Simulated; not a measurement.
A structure of Si 8H (hchhhhhc) (a stacking that need not occur in nature) off equilibrium:

```
CELL_PARAMETERS angstrom
      3.86787     0.00000     0.00000
     -1.93394     3.34968     0.00000
      0.00000     0.00000    25.26485
ATOMIC_POSITIONS crystal
  Si 0.00000 0.00000 0.00000
  Si 0.00000 0.00000 0.09375
  Si 0.66667 0.33333 0.12500
  Si 0.66667 0.33333 0.21875
  Si 0.33333 0.66667 0.25000
  Si 0.33333 0.66667 0.34375
  Si 0.66667 0.33333 0.37500
  Si 0.66667 0.33333 0.46875
  Si 0.33333 0.66667 0.50000
  Si 0.33333 0.66667 0.59375
  Si 0.66667 0.33333 0.62500
  Si 0.66667 0.33333 0.71875
  Si 0.33333 0.66667 0.75000
  Si 0.33333 0.66667 0.84375
  Si 0.66667 0.33333 0.87500
  Si 0.66667 0.33333 0.96875
```

Method: PBE (plane waves to 420 eV, PAW). Spin–orbit coupling is left out. Its k-point mesh 9×9×2, Fermi–Dirac width 0.01 eV.

Task: What forces act on the atoms (eV/Å, in the order given), and what is the pressure?

Result: 
```
atom     Fx     Fy      Fz
----  -----  -----  ------
Si1   0.000  0.000  -0.124
Si2   0.000  0.000   0.124
Si3   0.000  0.000   0.055
Si4   0.000  0.000  -0.058
Si5   0.000  0.000  -0.112
Si6   0.000  0.000   0.065
Si7   0.000  0.000  -0.054
Si8   0.000  0.000   0.051
Si9   0.000  0.000  -0.054
Si10  0.000  0.000   0.054
Si11  0.000  0.000  -0.051
Si12  0.000  0.000   0.054
Si13  0.000  0.000  -0.065
Si14  0.000  0.000   0.112
Si15  0.000  0.000   0.058
Si16  0.000  0.000  -0.055
```

Pressure: -0.06 GPa.
